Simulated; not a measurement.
Subject: the energy of the reaction between neutral defects in AlN (wurtzite, P6₃mc). Reaction: cell B + Al (fcc) → cell A. The sign is products less reactants.

Cell A: a supercell of 72 sites of AlN (wurtzite, P6₃mc) with Ti off the lattice sites (6 N at 2.14–2.34 Å and 6 Al at 2.28–2.46 Å); spin state with PBE: net moment 2.1 μB a cell, k-point mesh 3×3×2.
```xyz
73
Lattice="9.3906 0.0000 0.0000 -4.6953 8.1325 0.0000 0.0000 0.0000 10.0361" Properties=species:S:1:pos:R:3 pbc="T T T"
Al     1.5651     0.9012     2.5044
Al    -0.0037     1.8051     5.0139
N      1.5651     0.9011     4.4281
N     -0.0057     1.8039     1.9346
Al     1.5651     0.6881     7.4001
Al    -0.0277     1.7913     0.0410
N      1.5651     0.7927     9.3853
N      0.0090     1.8124     6.9426
Al    -0.0021     3.6157     2.5044
Al    -1.5899     4.5324     4.9364
N     -0.0022     3.6157     4.4281
N     -1.5672     4.5193     1.9114
Al    -0.1867     3.7222     7.4001
Al    -1.5838     4.5289    10.0344
N     -0.0960     3.6699     9.3853
N     -1.6601     4.5729     6.8306
Al    -1.5573     6.3298     2.4788
Al    -3.1302     7.2003     4.9364
N     -1.5514     6.3332     4.3765
N     -3.1302     7.2265     1.9114
Al    -1.5634     6.3263     7.5185
Al    -3.1302     7.2073    10.0344
N     -1.5701     6.3224     9.4257
N     -3.1302     7.1193     6.8306
Al     4.7039     0.8987     2.5113
Al     3.1339     1.8051     5.0139
N      4.6973     0.9025     4.4256
N      3.1359     1.8039     1.9346
Al     4.6932     0.9048     7.5390
Al     3.1579     1.7913     0.0410
N      4.7050     0.8980     9.4443
N      3.1212     1.8124     6.9426
Al     3.1323     3.6157     2.5044
Al     1.5651     4.5223     5.0139
N      3.1324     3.6157     4.4281
N      1.5651     4.5247     1.9346
Al     3.3169     3.7222     7.4001
Al     1.5651     4.5500     0.0410
N      3.2262     3.6699     9.3853
N      1.5651     4.5077     6.9426
Al     1.5651     6.3352     2.5113
Al    -0.0002     7.2288     5.0140
N      1.5651     6.3275     4.4256
N      0.0046     7.2316     1.9045
Al     1.5651     6.3228     7.5390
Al    -0.0043     7.2264    10.0278
N      1.5651     6.3365     9.4443
N     -0.0026     7.2274     6.9289
Al     7.8170     0.8987     2.5113
Al     6.2604     1.8074     5.0140
N      7.8236     0.9025     4.4256
N      6.2604     1.8019     1.9045
Al     7.8277     0.9048     7.5390
Al     6.2604     1.8122    10.0278
N      7.8159     0.8980     9.4443
N      6.2604     1.8103     6.9289
Al     6.2604     3.6055     2.4788
Al     4.7201     4.5324     4.9364
N      6.2604     3.5987     4.3765
N      4.6974     4.5193     1.9114
Al     6.2604     3.6125     7.5185
Al     4.7141     4.5289    10.0344
N      6.2604     3.6202     9.4257
N      4.7903     4.5729     6.8306
Al     4.6875     6.3298     2.4788
Al     3.1304     7.2288     5.0140
N      4.6817     6.3332     4.3765
N      3.1256     7.2316     1.9045
Al     4.6936     6.3263     7.5185
Al     3.1345     7.2264    10.0278
N      4.7003     6.3224     9.4257
N      3.1329     7.2274     6.9289
Ti     1.5651     2.7108     8.4452
```

Cell B: a supercell of 72 sites of AlN (wurtzite, P6₃mc) with Ti on an Al site (4 N at 1.95–2.08 Å); an odd number of electrons; spin state with PBE: net moment 1.0 μB a cell, k-point mesh 3×3×2.
```xyz
72
Lattice="9.3906 0.0000 0.0000 -4.6953 8.1325 0.0000 0.0000 0.0000 10.0361" Properties=species:S:1:pos:R:3 pbc="T T T"
Al     1.5645     0.9066     2.5071
Al    -0.0140     1.7799     5.0294
N      1.5669     0.9119     4.4244
N     -0.0021     1.8004     1.9065
Al     1.5613     0.9048     7.5264
Al    -0.0043     1.8015    10.0327
N      1.5616     0.9032     9.4379
N     -0.0090     1.8038     6.9395
Al    -0.0266     3.6025     2.4816
Al    -1.5983     4.5243     5.0292
N     -0.1009     3.5588     4.3980
N     -1.5750     4.5248     1.9065
Al    -0.0104     3.6124     7.5451
Al    -1.5753     4.5225    10.0328
N     -0.0078     3.6135     9.4615
N     -1.5759     4.5174     6.9393
Al    -1.5657     6.3284     2.5070
Al    -3.1264     7.2343     5.0162
N     -1.5596     6.3275     4.4243
N     -3.1306     7.2321     1.9159
Al    -1.5691     6.3268     7.5263
Al    -3.1328     7.2309    10.0364
N     -1.5702     6.3278     9.4379
N     -3.1332     7.2307     6.9288
Al     4.6914     0.9050     2.5078
Al     3.1438     1.8045     5.0218
N      4.6934     0.9059     4.4184
N      3.1275     1.8001     1.9019
Al     4.6933     0.9063     7.5259
Al     3.1274     1.8049    10.0295
N      4.6937     0.9063     9.4370
N      3.1274     1.8071     6.9334
Al     3.1551     3.6029     2.4847
Ti     1.5286     4.5030     4.9052
N      3.2270     3.5782     4.3826
N      1.5626     4.5202     1.9543
Al     3.1147     3.6133     7.5287
Al     1.5618     4.5197    10.0417
N      3.1282     3.6158     9.4537
N      1.5459     4.5111     6.9814
Al     1.5646     6.3581     2.4839
Al     0.0010     7.2476     5.0219
N      1.5799     6.4330     4.3827
N     -0.0104     7.2354     1.9020
Al     1.5528     6.3184     7.5294
Al    -0.0066     7.2331    10.0295
N      1.5622     6.3283     9.4541
N     -0.0047     7.2323     6.9334
Al     7.8240     0.9038     2.5089
Al     6.2569     1.8088     5.0127
N      7.8242     0.9068     4.4210
N      6.2581     1.8094     1.9163
Al     7.8156     0.9023     7.5298
Al     6.2561     1.8083    10.0374
N      7.8190     0.9063     9.4397
N      6.2558     1.8082     6.9280
Al     6.2567     3.6183     2.5089
Al     4.7155     4.5204     5.0265
N      6.2595     3.6169     4.4209
N      4.7031     4.5276     1.9007
Al     6.2510     3.6120     7.5297
Al     4.6960     4.5228    10.0288
N      6.2563     3.6129     9.4396
N      4.6873     4.5188     6.9386
Al     4.6951     6.3286     2.5076
Al     3.1405     7.2510     5.0267
N      4.6981     6.3302     4.4258
N      3.1394     7.2362     1.9007
Al     4.6920     6.3269     7.5262
Al     3.1318     7.2325    10.0289
N      4.6956     6.3290     9.4369
N      3.1237     7.2271     6.9387
```

Reference: Al (fcc, Fm-3m), 1 atom in the cell, k-point mesh 26×26×26 on the run's own vectors. Conventional cell: a = b = c = 4.0416 Å, α = β = γ = 90.00°.

All numbers come from an electronic-structure code, plane waves with PAW, the program's default PAW set, cutoff 420 eV, 500 eV for r2SCAN. The structures are at rest with PBE, within the held lattices; other levels are single points on them. HSE06 runs on coarser k-point meshes, mended by the PBE difference between the two meshes. Some cells are metallic or hold partly filled levels, where a hybrid on a coarse mesh is less sure. Neutral cells; Fermi-Dirac smearing of at most 0.10 eV in the solids, energies taken to zero width. The lattices are those relaxed with PBE, so at other levels the solids can be strained, which adds to the spread. Larger cells are relaxed from a start prepared with the learned potential CHGNet, on a coarser mesh till forces fall under 0.03 eV/Å, which some starts already meet. A dispersion term (D3(BJ), or D4 for r2SCAN) was computed beside these levels and is taken off wherever the name lacks it. Nuclei at rest; no vibrational terms. No structure search was made; lower ones may exist. No search over spin orders was made beyond those shown. No correction for cell size. Cell A has symmetry P3m1 within 0.02 Å and got no random move, so less symmetric positions, which may lie lower, weren't tried.

Problem. What value does r2SCAN give?

Solution. 7.46 eV, for cell B + Al (fcc) → cell A.

Problem. What do the other levels give, and how wide is the spread?

Solution. 
```
Functional  value (eV)  less r2SCAN
----------  ----------  -----------
HSE06             7.66         0.20
```

The levels shown span 0.20 eV, from r2SCAN (7.46) to HSE06 (7.66).
